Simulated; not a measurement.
A bare Rh wire along [100], 9 atoms a period, off equilibrium:

```yaml
crystal:
  lattice:
    - [15.00000, 0.00000, 0.00000]
    - [0.00000, 15.00000, 0.00000]
    - [0.00000, 0.00000, 3.83000]
  atoms:
    - { symbol: Rh, position: [0.37233, 0.37233, 0.00000] }
    - { symbol: Rh, position: [0.37233, 0.50000, 0.50000] }
    - { symbol: Rh, position: [0.37233, 0.62767, 0.00000] }
    - { symbol: Rh, position: [0.50000, 0.37233, 0.50000] }
    - { symbol: Rh, position: [0.50000, 0.50000, 0.00000] }
    - { symbol: Rh, position: [0.50000, 0.62767, 0.50000] }
    - { symbol: Rh, position: [0.62767, 0.37233, 0.00000] }
    - { symbol: Rh, position: [0.62767, 0.50000, 0.50000] }
    - { symbol: Rh, position: [0.62767, 0.62767, 0.00000] }
```

The numbers are results of PBE (plane waves to 420 eV, PAW), not measurements. Mesh 1×1×16. No spin polarisation, so a magnetic state wasn't tested. It repeats along c; a and b span vacuum. An idealised model, cut from the bulk lattice. Fermi–Dirac width 0.05 eV.

Task: What forces act on the atoms (eV/Å, in the order given)?

Result: 
| atom | Fx | Fy | Fz |
|---|---|---|---|
| Rh1 | 1.299 | 1.299 | 0.000 |
| Rh2 | 0.248 | 0.000 | 0.000 |
| Rh3 | 1.299 | -1.299 | 0.000 |
| Rh4 | 0.000 | 0.248 | 0.000 |
| Rh5 | 0.000 | 0.000 | 0.000 |
| Rh6 | 0.000 | -0.248 | 0.000 |
| Rh7 | -1.299 | 1.299 | 0.000 |
| Rh8 | -0.248 | 0.000 | 0.000 |
| Rh9 | -1.299 | -1.299 | 0.000 |
